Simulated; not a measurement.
F on the 1x1 (0001) surface of Ti3Al (cut with top plane Al + 3 Ti), one in a 1x1 cell, energies for each (28.7 Å²). Energies are against ½ F2(g), without zero-point or thermal terms; each row is named by its start.

Host crystal: Ti3Al, a metal or without a clear band gap (PBE).

The numbers are results of PBE (plane waves to 420 eV, PAW), not measurements.

Slab: 17 atoms, 7.1 Å thick at the start under the adsorbate (thin: gaps and levels are the slab's own); k 6x6x1, smearing 0.1 eV, dipole-corrected; 8 atoms held, the rest relaxed; each run with such symmetry as its start has; no spin, no spin-orbit, no U, no dispersion correction.

A negative adsorption energy means that the adsorbate is more stable on the surface than in its reference. Starts that drift may end in the same place. Heights count from the host atoms within 0.3 Å of the top one.

```json
[
 {"starting site": "top Al", "E_ads (eV)": "-3.49", "height (Å)": "1.87", "nearest host atom (Å)": "Al 1.74", "bonded to": "Al", "Δ work function (eV)": "0.52", "lateral drift (Å)": "0.0"},
 {"starting site": "top Ti", "E_ads (eV)": "-5.46", "height (Å)": "1.22", "nearest host atom (Å)": "Ti 2.11", "bonded to": "3 Ti", "Δ work function (eV)": "-0.21", "lateral drift (Å)": "1.7"},
 {"starting site": "hollow Al-Ti-Ti over Ti at depth 2.3 Å", "E_ads (eV)": "-5.46", "height (Å)": "1.22", "nearest host atom (Å)": "Ti 2.11", "bonded to": "3 Ti", "Δ work function (eV)": "-0.21", "lateral drift (Å)": "1.6"},
 {"starting site": "hollow Al-Ti-Ti", "E_ads (eV)": "-5.29", "height (Å)": "1.30", "nearest host atom (Å)": "Ti 2.10", "bonded to": "3 Ti", "Δ work function (eV)": "-0.12", "lateral drift (Å)": "1.7"},
 {"starting site": "bridge Ti-Ti (span 3.0 Å)", "E_ads (eV)": "-5.46", "height (Å)": "1.22", "nearest host atom (Å)": "Ti 2.11", "bonded to": "3 Ti", "Δ work function (eV)": "-0.21", "lateral drift (Å)": "0.8"}
]
```
